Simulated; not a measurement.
**Worked sum: energy of one form of FeO over another**

We look at the energy of one form of FeO over another. The value is E(A) − E(B), in meV per atom.

A: FeO (rock salt, Fm-3m), 2 atoms in the cell; metallic (partly filled levels) with PBE; spin state with PBE: net moment 4.0 μB a cell.
```
CELL_PARAMETERS angstrom
      0.00000     2.15492     2.15492
      2.15492     0.00000     2.15492
      2.15492     2.15492     0.00000
ATOMIC_POSITIONS crystal
  Fe 0.00000 0.00000 0.00000
  O  0.50000 0.50000 0.50000
```

B: FeO (R-3m), 4 atoms in the cell; metallic (partly filled levels) with PBE; spin state with PBE: moments up on 1 and down on 1 atoms, net moment 0.0 μB a cell.
```xyz
4
Lattice="-1.4326 2.4814 0.0000 -2.8653 0.0000 0.0000 -1.4326 0.8271 5.4632" Properties=species:S:1:pos:R:3 pbc="T T T"
Fe    -1.4326     0.8271     5.4632
Fe    -2.8653     1.6543     2.7316
O     -4.2979     2.4814     4.0974
O     -1.4326     0.8271     1.3658
```
Directions of the spins, in the order of the atoms (0 for none): + - 0 0.

Method: PAW, neutral cells at 0 K with nuclei at rest, on structures from PBE. The program runs with its PAW set soft_1. Other levels take these structures, unless marked own geometry. The lattices are those relaxed with PBE, so at other levels the solids can be strained, which adds to the spread. A dispersion term (D3(BJ), or D4 for r2SCAN) was computed beside these levels and is taken off wherever the name lacks it. Space groups of crystals are read within 0.01 Å. No Hubbard U is applied. Spin states are those reached from the starting moments, not proven ground states. Where moments are parallel, another order may lie lower. The spin orders are those of the cells' starts and needn't be alike or lowest, so part of the difference is magnetic.

Total energies of the cells in eV, at zero smearing width. They compare only within one column; the weights balance every element.

```
cell                atoms  weight        r2SCAN  r2SCAN (own geometry)
------------------  -----  ------  ------------  ---------------------
A: FeO (rock salt)      2      +2   -5054.30324            -5054.31125
B: FeO (R-3m)           4      −1  -10108.51378           -10108.52860
```

r2SCAN: 2 × (-5054.30324) − (-10108.51378) = -0.093 eV; dividing by 4 atoms gives -23 meV/atom.

r2SCAN (own geometry): 2 × (-5054.31125) − (-10108.52860) = -0.094 eV; dividing by 4 atoms gives -23 meV/atom.
